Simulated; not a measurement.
Start of a relaxation of Ru 6H (hcchcc) (a stacking that need not occur in nature):

```
CELL_PARAMETERS angstrom
      2.69534     0.00000     0.00000
     -1.34767     2.33423     0.00000
      0.00000     0.00000    13.20442
ATOMIC_POSITIONS crystal
  Ru 0.00000 0.00000 0.00000
  Ru 0.66667 0.33333 0.16667
  Ru 0.33333 0.66667 0.33333
  Ru 0.00000 0.00000 0.50000
  Ru 0.33333 0.66667 0.66667
  Ru 0.66667 0.33333 0.83333
```

Method: PBE (plane waves to 420 eV, PAW). Spin–orbit coupling is left out; the runs are not spin-polarised. Its k-point mesh 27×27×8, Fermi–Dirac width 0.1 eV.

Held fixed: nothing of the cell; free forces relaxed under 0.01 eV/Å.

What does it relax into, and how much energy is released?

The energy falls by 0.074 eV, and the end has space group P6_3/mmc, which the start had and the run cannot lower.

```
CELL_PARAMETERS angstrom
      2.70767     0.00000     0.00000
     -1.35383     2.34491     0.00000
      0.00000     0.00000    13.08676
ATOMIC_POSITIONS crystal
  Ru 0.00000 0.00000 0.00000
  Ru 0.66667 0.33333 0.16305
  Ru 0.33333 0.66667 0.33695
  Ru 0.00000 0.00000 0.50000
  Ru 0.33333 0.66667 0.66305
  Ru 0.66667 0.33333 0.83695
```
